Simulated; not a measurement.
Start from GaN in the zinc blende structure (space group F-43m, No. 216).

```xyz
2
Lattice="0.0000 2.2743 2.2743 2.2743 0.0000 2.2743 2.2743 2.2743 0.0000" Properties=species:S:1:pos:R:3 pbc="T T T"
Ga     0.0000     0.0000     0.0000
N      1.1371     1.1371     1.1371
```

Cartesian axes are those of the cell as printed.

The values are results of DFT with PBE, PAW potentials and a 420 eV plane-wave cutoff, spin-orbit coupling left out, not measurements.

Strains are applied to the cell and any free atomic positions relax; under biaxial strain the out-of-plane vector relaxes too.

One change was made to it. Results:

| quantity | base | after |
|---|---|---|
| electron mass | 0.14 mₑ (at Γ) | 0.16 mₑ out of plane, 0.15 mₑ in plane (at Γ) |
| band gap | 1.54 eV | 1.60 eV |
| energy relative to the base (free energy F) | 0 meV/atom | +7.7 meV/atom |
| valence-band top at Γ (three highest levels, from the VBM) | 0.00, 0.00, 0.00 eV | 0.00, 0.00, -0.20 eV |

**Question.** Which change produced these results?
A. biaxial strain −2.00 %, plane normal [001], relaxed out of plane
B. biaxial strain −0.50 %, plane normal [001], relaxed out of plane
C. biaxial strain +2.50 %, plane normal [001], relaxed out of plane
D. biaxial strain +1.00 %, plane normal [001], relaxed out of plane

**Answer.** A, biaxial strain −2.00 %, plane normal [001], relaxed out of plane. For comparison, the band gap in the other runs: biaxial strain +2.50 %, plane normal [001], relaxed out of plane gives 1.25 eV; biaxial strain +1.00 %, plane normal [001], relaxed out of plane gives 1.42 eV; biaxial strain −0.50 %, plane normal [001], relaxed out of plane gives 1.56 eV.

Effective masses come from finite differences of ±0.01 Å⁻¹. Stability against distortions was not tested. This is not the structure that GaN has at room temperature and ambient pressure.
